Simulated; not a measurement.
Starting structure for a constructed model of the (0001) surface of wurtzite ZnO, Zn-terminated, O trimer, 2x2 (bottom of the slab: 2 H on 4 bottom sites).

```xyz
45
Lattice="6.5590 0.0000 0.0000 -3.2795 5.6802 0.0000 0.0000 0.0000 30.5000" Properties=species:S:1:pos:R:3 pbc="T T T"
O      1.6397     0.9467     9.2393
O      4.9192     0.9467     9.2393
O      0.0000     3.7868     9.2393
O      3.2795     3.7868     9.2393
Zn     0.0000     1.8934     9.8795
Zn     3.2795     1.8934     9.8795
Zn    -1.6397     4.7335     9.8795
Zn     1.6397     4.7335     9.8795
O      0.0000     1.8934    11.8862
O      3.2795     1.8934    11.8862
O     -1.6397     4.7335    11.8862
O      1.6397     4.7335    11.8862
Zn     1.6397     0.9467    12.5264
Zn     4.9192     0.9467    12.5264
Zn     0.0000     3.7868    12.5264
Zn     3.2795     3.7868    12.5264
O      1.6397     0.9467    14.5331
O      4.9192     0.9467    14.5331
O      0.0000     3.7868    14.5331
O      3.2795     3.7868    14.5331
Zn     0.0000     1.8934    15.1733
Zn     3.2795     1.8934    15.1733
Zn    -1.6397     4.7335    15.1733
Zn     1.6397     4.7335    15.1733
O      0.0000     1.8934    17.1800
O      3.2795     1.8934    17.1800
O     -1.6397     4.7335    17.1800
O      1.6397     4.7335    17.1800
Zn     1.6397     0.9467    17.8202
Zn     4.9192     0.9467    17.8202
Zn     0.0000     3.7868    17.8202
Zn     3.2795     3.7868    17.8202
O      1.6397     0.9467    19.8269
O      4.9192     0.9467    19.8269
O      0.0000     3.7868    19.8269
O      3.2795     3.7868    19.8269
Zn     0.0000     1.8934    20.4671
Zn     3.2795     1.8934    20.4671
Zn    -1.6397     4.7335    20.4671
Zn     1.6397     4.7335    20.4671
H      1.6397     0.9467     8.2093
H      3.2795     3.7868     8.2093
O      0.9797     1.3278    22.2907
O      1.6397     0.1846    22.2907
O      2.2997     1.3278    22.2907
```

The numbers are results of PBE (plane waves to 420 eV, PAW), not measurements.

Slab: 45 atoms, 14.1 Å thick at the start with caps and adatoms; k 4x4x1, smearing 0.025 eV, dipole-corrected; 8 atoms held, the rest relaxed; held to the start's symmetry, so lower structures may exist; no spin (no spin-polarised run to compare, though such a face may carry moments), no spin-orbit, no U. Held atoms (counted from 1): 9, 10, 11, 12, 13, 14, 15, 16.

### Question
Which atoms move most when this structure relaxes, how far, and what energy is gained?

### Answer
the energy falls by 6.06 eV; 2 O–O bonds broke. It is one candidate, not shown to be the stable structure of the face. Moves over a fifth of the largest (Å, atoms counted from 1):

```
atom     Δx     Δy     Δz
----  -----  -----  -----
O44    0.64  -0.35   0.10
O45    0.62  -0.37   0.10
O43   -0.33   0.19   0.03
Zn40  -0.02   0.01  -0.29
Zn37  -0.01   0.01   0.19
O33   -0.02   0.01  -0.16
Zn6    0.13  -0.07   0.03
Zn7    0.13  -0.07   0.03
O36    0.02  -0.01   0.15
```

Path of the relaxation:

```tsv
step	E − E_final (eV)
1	6.064
3	2.675
5	1.965
7	0.671
8	0.119
11	0.015
13	0.002
15	0.000
```
